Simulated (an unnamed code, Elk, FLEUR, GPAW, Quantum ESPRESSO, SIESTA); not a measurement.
## Code comparison for Mg3Sb2 (P1, 5 atoms in the cell)

Self-consistent single point, at a second geometry (atoms moved at random). First geometry:

```
CELL_PARAMETERS angstrom
      2.28000    -3.94908     0.00000
      2.28000     3.94908     0.00000
      0.00000     0.00000     7.23000
ATOMIC_POSITIONS crystal
  Mg 0.00000 0.00000 0.00000
  Mg 0.33333 0.66667 0.63400
  Mg 0.66667 0.33333 0.36600
  Sb 0.33333 0.66667 0.22800
  Sb 0.66667 0.33333 0.77200
```

Second geometry:
```
Mg3Sb2
1.0
    2.28000    -3.94908     0.00000
    2.28000     3.94908     0.00000
    0.00000     0.00000     7.23000
Mg Sb
3 2
Direct
  0.98441   0.98850   0.00407
  0.32259   0.65914   0.63620
  0.68181   0.34684   0.35668
  0.33489   0.66183   0.23241
  0.67630   0.34369   0.77064
```

Shared settings, as the unnamed code writes them: kpoints.mp_grid.grid = 5 5 3; scf.occupations.method = fermi_dirac; scf.occupations.width = 0.02 eV. Potentials and cutoffs stand in the table.

```json
[
 {"code": "unnamed code", "model": "PBE, default PAW files", "ΔF from the first geometry (meV/atom)": "11.3", "pressure (GPa)": "1.41", "largest force (eV/Å)": "0.493", "cutoff": "default"},
 {"code": "GPAW", "model": "PBE, GPAW PAW datasets PBE (gpaw-data 1.0.1)", "ΔF from the first geometry (meV/atom)": "11.1", "pressure (GPa)": "1.30", "largest force (eV/Å)": "0.495", "cutoff": "800 eV"},
 {"code": "Quantum ESPRESSO", "model": "PBE, GBRV 1.5 ultrasoft (PBE) pseudopotentials", "ΔF from the first geometry (meV/atom)": "11.3", "pressure (GPa)": "1.40", "largest force (eV/Å)": "0.494", "cutoff": "40 Ry"},
 {"code": "SIESTA", "model": "GGA PBE, numerical atomic orbitals DZP, PseudoDojo PBE standard norm-conserving potentials (rewritten from UPF to PSML)", "ΔF from the first geometry (meV/atom)": "14.6", "pressure (GPa)": "3.56", "largest force (eV/Å)": "–", "cutoff": "grid 350 Ry"},
 {"code": "FLEUR", "model": "PBE, all-electron FLAPW (FLEUR), scalar-relativistic valence", "ΔF from the first geometry (meV/atom)": "11.4", "pressure (GPa)": "–", "largest force (eV/Å)": "0.496", "cutoff": "Kmax 4.1 1/bohr"},
 {"code": "Elk", "model": "PBE, all-electron FP-LAPW, Elk's shipped species files, APW+lo basis with extra local orbitals", "ΔF from the first geometry (meV/atom)": "12.0", "pressure (GPa)": "–", "largest force (eV/Å)": "–", "cutoff": "rgkmax 7.5"}
]
```

Size of the force on each atom (eV/Å): Sizes of forces hide their directions.

| code | Mg1 | Mg2 | Mg3 | Sb4 | Sb5 |
|---|---|---|---|---|---|
| unnamed code | 0.169 | 0.388 | 0.493 | 0.402 | 0.393 |
| GPAW | 0.167 | 0.388 | 0.495 | 0.391 | 0.389 |
| Quantum ESPRESSO | 0.169 | 0.388 | 0.494 | 0.401 | 0.392 |
| FLEUR | 0.169 | 0.391 | 0.496 | 0.407 | 0.397 |

A dash marks a value that a program does not give, or that is left out as unsure.

On the unnamed code's run: spin-orbit coupling is off.

The spread over the programs that give each value: ΔF from the first geometry within 3.5 meV/atom; pressure within 2.26 GPa; largest force within 0.003 eV/Å.

SIESTA uses small atom-centred bases, whose incompleteness enters pressures, forces and empty levels differently from a plane-wave cutoff. FLEUR and Elk treat all electrons, but the usual bases taken here (sphere radii, linearisation, local orbitals, empty states) were not tested for convergence, so the values are no reference for the others. The unnamed code's pressure is given at a fixed set of plane waves, as the other plane-wave codes print theirs. In the pressure, SIESTA (by 2.16) lies more than 1 GPa from the median of the plane-wave programs.

The starting cell has typed, rounded lattice constants, without a prior relaxation at this level. For this run, on top of that: atoms moved at random.

Left out of this page: CP2K (unsound by tests on forces, stress, charge or solver warnings).

Keys are those of the unnamed code.
